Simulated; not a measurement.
Base system: AlCu (space group C2/m, No. 12).

AlCu is modelled in the monoclinic space group C2/m (No. 12), Pearson symbol mS20. Lattice parameters: a = 11.952 Å, b = 4.061 Å, c = 6.831 Å, α = γ = 90.00°, β = 124.84°. Cu1 on 2a sees 6 Al at 2.490–2.579 Å and 4 Cu at 2.535–2.539 Å. Cu2 on 4i sees 4 Al at 2.376–2.518 Å and 3 Al at 2.645–2.749 Å and 4 Cu at 2.535–2.617 Å. Cu3 on 4i sees 7 Al at 2.491–2.650 Å and 4 Cu at 2.539–2.617 Å and 1 Cu at 3.093 Å. Al1 on 2d is surrounded by 2 Cu at 2.376 Å and 4 Cu at 2.552 Å and 6 Al at 2.868–2.881 Å. Al2 on 4i sees 6 Cu at 2.429–2.645 Å and 4 Al at 2.850–2.868 Å and 1 Al at 3.050 Å. Al3 on 4i has 8 Cu at 2.490–2.749 Å and 2 Al at 2.881–2.884 Å and 1 Al at 3.050 Å. (Neighbours: up to the widest gap in distance over summed covalent radii, below 1.35, at either atom.)
(The calculation used a cell of 10 atoms; values per cell refer to that cell.)

Level of theory: PBEsol (PAW, spin-orbit coupling left out).

Before the change:

- Volume per atom = 13.61 Å³

Modification: full substitution Al → Tl, then cell and atoms are relaxed.

Tabulated Pauling electronegativity and covalent radius: Al 1.61, 1.21 Å; Tl 1.62, 1.45 Å.

### Question
What does the calculation give for the volume per atom after the change?

### Answer
The volume per atom rises by 4.835 Å³ (13.61 Å³ → 18.44 Å³).

Whether these cells are dynamically stable was not tested. As relaxed here, TlCu is a hypothetical phase, not in the database extracts checked. The final runs are not spin-polarised.
